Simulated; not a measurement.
Cell and atoms of amorphous Sn24O24:

```xyz
48
Lattice="10.1979 0.0000 0.0000 0.0000 10.1979 0.0000 0.0000 0.0000 10.1979" Properties=species:S:1:pos:R:3 pbc="T T T"
Sn     7.0675     8.7905     3.2918
Sn     2.4350     9.9313     7.8736
Sn     6.6676     1.0252     7.1445
Sn     9.3945     9.4513     8.3960
Sn     3.6414     2.7901     5.6606
Sn     0.8720     6.0940     7.2083
Sn     5.8893     9.3452    10.0630
Sn     5.8482     3.8791     8.5816
Sn     4.8805     4.6674     3.4294
Sn     8.2791     5.3738     4.6930
Sn    10.0647     9.0779     4.0576
Sn     1.2068     0.6256     1.1657
Sn     6.7456     7.4267     6.7579
Sn     6.7859     6.0916     1.4794
Sn     2.6171     7.2947     1.7328
Sn     4.1707     1.4029     2.2403
Sn     4.0098     7.1454     8.6010
Sn     3.7623     7.9108     5.0273
Sn     8.9864     2.7514     8.7817
Sn     8.4515     2.0884     2.7482
Sn     2.4438     4.1599     0.3976
Sn     1.1328     4.5057     3.7654
Sn     9.0961     5.8174     9.7428
Sn     0.2166     1.7876     5.9420
O      6.9512     2.1158     8.9981
O      9.5865     7.3046     8.2234
O      3.4342     6.0474    10.1925
O      0.1179     5.9604     5.1183
O      1.4679     5.4547     1.8436
O      0.9888     9.9450     9.4452
O      3.9491     1.3348     4.2468
O      3.7269     6.4202     3.4744
O      7.8999     6.8136     3.1595
O      9.2707     4.0168     3.3971
O      5.4926     2.7468     6.7838
O      7.8655     4.6223     8.4518
O      5.9776     8.0594     1.6175
O      8.4889     2.0249     6.7364
O      0.4373    10.0053     6.7607
O      9.6942     1.7580     1.1745
O      2.2656     7.7140     7.6220
O      0.5484     9.1491     2.1439
O      3.8754     8.9804     9.4902
O      4.7033     6.6995     6.6927
O      3.8109     3.5194     1.9667
O      5.8048     8.3402     4.8480
O      9.7511     1.0149     4.1100
O      6.0616     7.5018     8.8817
```

Computed with PBE, scalar-relativistic without spin-orbit coupling (plane waves to 420 eV, PAW).

It comes from a melt-quench run on a machine-learned potential (CHGNet), relaxed afterwards by DFT. O atoms were pushed apart under 1.9 Å during the dynamics, to hinder bonds among them. The hot cell started wider than the set density and was brought back towards it in steps. It is the lowest in DFT energy of 2 quenches. It is a model cell: composition and starting density were chosen by hand, and all elements were melted together. No dispersion term was used. Its density started from a set value of 5.42 and ended at 5.06 g/cm³. Cooling (nominally 84 K/ps over its main leg) ran many orders faster than in experiment, which tends to leave more defects and strain. One small periodic cell is one sample of the glass; other quenches scatter about these values. The volume was free in the relaxation, at fixed shape. Stress components on the final sampling reach 0.8 GPa. On a 2×2×2 Γ-centred mesh force components of up to 0.16 eV/Å stay, since the relaxation ran on the zone centre alone.

Cut-offs for bonds: Sn-Sn 3.06 Å, Sn-O 2.50 Å, O-O 1.58 Å. Two cations that share two anions don't count as bonded, nor two that share one unless they lie closer than Sn-Sn 2.97 Å.

Task: Give the coordination numbers, mean bond lengths and angles.

Result: 
- Mean coordination of Sn by anions = 2.88 (6 with 2, 16 with 3, 1 with 4, 1 with 5); 2 close contacts or bonds to cations besides
- Mean coordination of O = 2.88 (3 with 2, 21 with 3)
- Mean Sn-O bond = 2.151 Å (spread 0.069 Å, 69 counted)
- Mean Sn-Sn close contact = 3.026 Å (spread 0.000 Å, 1 counted)
- Bond angle at Sn = mean 94.4°, spread 16.1°
- Bond angle at O = mean 114.8°, spread 13.5°

Task: Which atoms depart from the most common coordination of their element?

Result: Sn2 has 4 (O30 2.14 Å, O41 2.24 Å, O39 2.29 Å, O43 2.36 Å); Sn5 has 2 (O31 2.05 Å, O35 2.17 Å; Sn9 at 3.17 Å just beyond); Sn9 has 2 (O32 2.10 Å, O45 2.15 Å; Sn5 at 3.17 Å just beyond; Sn14 at 3.08 Å just beyond); Sn11 has 2 (O42 2.03 Å, O47 2.16 Å; Sn1 at 3.11 Å just beyond); Sn16 has 2 (O31 2.02 Å, O45 2.16 Å); Sn17 has 5 (O27 2.02 Å, O43 2.04 Å, O44 2.08 Å, O41 2.08 Å, O48 2.10 Å); O31 has 2 (Sn16 2.02 Å, Sn5 2.05 Å); O40 has 2 (Sn20 2.03 Å, Sn12 2.05 Å); O42 has 2 (Sn11 2.03 Å, Sn12 2.05 Å).
